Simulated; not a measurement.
Method: PBE (plane waves to 420 eV, PAW).

Host crystal: C54 TiSi2, a metal or without a clear band gap (PBE).

Plane-averaged electrostatic potential energy along the normal, in eV from the Fermi level, for Cl on the 1x1 (001) surface of C54 TiSi2 (cut with top plane 2 Si + Ti), one in a 1x1 cell, started at the site 'top Si':

| z (Å) | V (eV) |
|---|---|
| 5.10 | 3.68 |
| 5.38 | 3.68 |
| 5.67 | 3.68 |
| 5.95 | 3.68 |
| 6.23 | 3.67 |
| 6.52 | 3.66 |
| 6.80 | 3.63 |
| 7.08 | 3.57 |
| 7.37 | 3.46 |
| 7.65 | 3.22 |
| 7.93 | 2.75 |
| 8.22 | 1.80 |
| 8.50 | -0.10 |
| 8.78 | -4.00 |
| 9.07 | -10.22 |
| 9.35 | -14.98 |
| 9.63 | -15.70 |
| 9.92 | -12.06 |
| 10.20 | -6.02 |
| 10.48 | -2.03 |
| 10.77 | -2.33 |
| 11.05 | -6.81 |
| 11.33 | -12.74 |
| 11.62 | -15.88 |
| 11.90 | -14.47 |
| 12.18 | -9.18 |
| 12.47 | -3.35 |
| 12.75 | -1.31 |
| 13.03 | -3.33 |
| 13.32 | -9.14 |
| 13.60 | -14.46 |
| 13.88 | -15.94 |
| 14.17 | -12.84 |
| 14.45 | -6.91 |
| 14.73 | -2.37 |
| 15.02 | -1.95 |
| 15.30 | -5.83 |
| 15.58 | -11.94 |
| 15.87 | -15.57 |
| 16.15 | -14.78 |
| 16.43 | -10.24 |
| 16.72 | -4.46 |
| 17.00 | -0.18 |
| 17.28 | 2.15 |
| 17.57 | 2.69 |
| 17.85 | 1.34 |
| 18.13 | -0.14 |
| 18.42 | -0.46 |
| 18.70 | 0.69 |
| 18.98 | 2.90 |
| 19.27 | 4.71 |
| 19.55 | 5.37 |
| 19.83 | 5.61 |
| 20.12 | 5.70 |
| 20.40 | 5.74 |
| 20.68 | 5.75 |
| 20.97 | 5.75 |
| 21.25 | 5.76 |
| 21.53 | 5.76 |
| 21.82 | 5.76 |
| 22.10 | 5.76 |
| 22.38 | 5.76 |
| 22.67 | 5.76 |

Model: 13-atom slab, 6.4 Å thick at the start under the adsorbate (thin: gaps and levels are the slab's own), 8x8x1 mesh, Fermi-Dirac 0.1 eV, dipole correction, 6 atoms held, the rest relaxed; no symmetry held; no spin, no spin-orbit, no U, no dispersion correction. At the end it is bonded to Ti. In PBE it is, or lies within 0.03 eV of, the lowest of the starts that converged.

**Question.** The surface cell has an area of 19.88 Å². What dipole along the normal does the step between the two vacuum levels imply?

**Answer.** the top vacuum level lies 2.07 eV above the bottom one; p = −ε₀ A ΔV (ε₀ = 0.005526 e/(V·Å)) gives -0.23 e·Å a cell.
